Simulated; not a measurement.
A periodic model of molten Si30N40W: The frame is taken from the liquid, at a set temperature of 3300 K (mean kinetic temperature of the stretch 3271 K), run with the CHGNet potential and a short-range wall. N atoms were pushed apart under 1.9 Å during the dynamics, to hinder bonds among them. The volume is set by the preparation, not predicted. It is a model cell: composition and starting density were chosen by hand, and all elements were melted together. Formal charges leave 6 electrons over. Levels lie close to the Fermi energy in this frame, and no moments were tried. The stretch lasted under a few ps.

```xyz
71
Lattice="9.3053 0.0000 0.0000 0.0000 9.3053 0.0000 0.0000 0.0000 9.3053" Properties=species:S:1:pos:R:3 pbc="T T T"
Si     8.1479     6.4526     0.3166
Si     2.2575     4.4287     7.4282
Si     7.1055     1.7208     7.3272
Si     0.0868     6.9277     6.9265
Si     3.7391     3.5531     3.2456
Si     8.5755     3.6069     0.2211
Si     3.8523     6.4051     4.2708
Si     8.1577     8.7389     8.6747
Si     1.6575     5.2880     4.1539
Si     3.5046     8.4510     0.0116
Si     7.4463     4.4391     7.7132
Si     3.4505     6.7903     7.5408
Si     3.7888     2.3082     7.6549
Si     6.1914     2.1449     3.7748
Si     1.9861     8.9469     6.5064
Si     6.0311     6.3613     5.8688
Si     5.6133     8.5739     2.4907
Si     6.4405     4.3668     1.7261
Si     7.5307     8.7922     5.2833
Si     4.5181     0.9053     5.3436
Si     8.8360     3.3165     3.0048
Si     1.2969     1.7051     8.1992
Si     2.8853     7.9668     2.3827
Si     7.1956     6.4771     3.5948
Si     4.0847     2.1657     1.3644
Si     1.8307     1.3553     3.4996
Si     6.2520     7.0662     8.0251
Si     9.0895     1.2866     5.2742
Si     0.5634     9.2983     1.2670
Si     8.6241     4.7463     5.4911
N      2.0600     6.8443     3.5056
N      9.0159     5.2742     8.9254
N      5.0882     0.9033     2.3051
N      0.3237     0.1925     8.6417
N      4.9483     3.7432     2.1098
N      4.3128     7.7690     3.3714
N      0.2367     2.8634     1.3742
N      7.4926     1.0714     4.5268
N      3.8263     3.3044     9.2687
N      0.2584     1.8475     3.8684
N      2.7529     2.5255     2.5798
N      4.3569     6.5818     6.2033
N      1.0401     5.3936     5.9900
N      7.7312     2.3308     8.6709
N      7.7690     6.1372     5.4858
N      6.1553     5.4457     7.5090
N      4.4223     2.4319     4.6991
N      9.0685     8.4544     5.8777
N      6.0983     8.2553     6.3748
N      1.0166     3.2362     8.2245
N      7.7669     5.6237     2.1892
N      2.3384     5.8432     8.5476
N      2.0919     7.4526     6.9022
N      0.8671     1.0272     6.3552
N      8.0506     7.1231     8.1783
N      2.9998     0.5662     8.4189
N      0.0724     4.5561     3.9874
N      8.3984     8.1054     1.3382
N      5.2188     1.7078     6.9490
N      3.6986     3.9751     6.9872
N      8.7712     1.4412     1.5862
N      2.7417     0.3062     4.9976
N      3.3646     4.4745     4.6226
N      5.7084     5.8348     4.2323
N      7.0463     3.7961     0.3217
N      1.5249     9.1381     2.5090
N      4.6920     7.0894     8.6919
N      7.1181     3.2395     3.1733
N      8.1306     3.4525     6.3593
N      6.8400     8.2014     3.7480
W      4.5394     4.9514     8.6696
```

Method: PBE, scalar-relativistic without spin-orbit coupling (plane waves to 420 eV, PAW). Sampling: the zone centre alone; Fermi-Dirac width 0.1 eV; no spin polarisation. One k-point is coarse where levels lie close to the Fermi energy, as here: forces can move by some tenths of an eV/Å on a denser mesh.

### Question
What static pressure (without the ions' kinetic part) does the frame have on this sampling and cutoff?

### Answer
9.21 GPa

### Question
Give the forces on the atoms.

### Answer

```
atom     Fx     Fy     Fz
----  -----  -----  -----
Si1   -0.57   1.10  11.63
Si2   -9.13   2.32   2.07
Si3   -2.73  -1.82  -2.51
Si4    2.59   0.21  -4.21
Si5    3.41   2.32   6.30
Si6    9.96  -1.23  -1.78
Si7    2.82  -2.06   2.73
Si8   -2.03   3.89   2.93
Si9   -0.41   0.18   2.65
Si10   0.81  -0.38   2.09
Si11   2.61  -3.23   0.72
Si12  -3.24  -0.64  -1.02
Si13   1.66   1.19   2.03
Si14  -3.58  -4.71   1.89
Si15  -1.43   6.96  -3.88
Si16  -1.18  -0.19  -3.38
Si17   0.38   0.65   1.48
Si18   1.66   0.53   5.19
Si19  -3.86  -1.71  -0.72
Si20  -1.67  -0.59   1.43
Si21   0.22  -2.77  -0.91
Si22  -1.02  -6.93  -2.81
Si23  -1.78  -0.23   1.17
Si24  -1.15   0.32   0.58
Si25   1.42   0.52   0.83
Si26   1.60  -2.34  -0.13
Si27   0.86   5.02   1.00
Si28  -4.66   0.24   0.00
Si29  -7.82   0.48  -3.53
Si30   4.30  -0.51  -1.09
N31    1.21  -2.82   0.56
N32   -0.30  -5.05  -1.74
N33    0.91   2.09  -0.07
N34    3.95   1.58   2.36
N35   -2.27  -0.30   0.08
N36   -0.49   2.02  -3.06
N37   -1.46  -1.05   3.52
N38   -1.61   0.18   3.63
N39    0.34  -4.94  -0.60
N40    3.31   2.81  -2.65
N41   -2.79  -4.18  -2.76
N42   -1.73  -0.20  -4.03
N43   -1.25  -0.45   1.92
N44    0.96  -0.31   0.21
N45   -0.48   1.74  -0.25
N46   -0.15  -0.37  -2.15
N47    4.08   0.98  -4.02
N48   -0.64  -1.97  -0.30
N49    2.04  -1.82   0.37
N50    1.56   4.19  -0.75
N51   -2.27   0.09  -2.13
N52    3.93  -3.17   0.22
N53   -3.42  -0.41   0.31
N54    5.32   1.86   6.71
N55    0.40   3.12  -7.08
N56   -1.08   1.61  -1.73
N57    1.91  -0.20  -2.32
N58    1.28  -0.37  -4.53
N59    2.39  -1.78   0.29
N60    3.44  -1.65  -1.05
N61    1.50   0.75  -0.51
N62    2.54   0.87   0.60
N63   -3.81   4.19  -3.25
N64   -1.06  -0.37   0.31
N65   -8.36   2.62  -1.15
N66    5.13   0.97   2.64
N67   -0.80   2.19   2.57
N68    3.24   4.06  -3.11
N69   -2.51   0.01   1.70
N70    1.21  -1.84  -1.64
W71   -2.19  -1.29   2.15
```
(forces in eV/Å)
